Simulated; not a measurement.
The (0001) surface of hcp Co, ferromagnetic in its 1x1 cell, outermost plane spacing 2.02 Å in the ideal cut

Calculation: PBE (plane waves to 420 eV, PAW).

Slab: 14 atoms, 26.2 Å thick at the start; k 17x17x1, smearing 0.1 eV, dipole-corrected; all atoms relaxed; symmetry of the start imposed; spin-polarised, no spin-orbit, no U.

```yaml
surface energy (mean of both faces): 2.14 J/m^2
surface_energy_before_relaxation: 2.17 J/m²
work_function_of_the_top_face: 4.97 eV
energy_released_by_relaxation: 0.020 eV
magnetic_moment_of_the_cell: 22.93 μB
cost: around 10 core-minutes (rough)
```
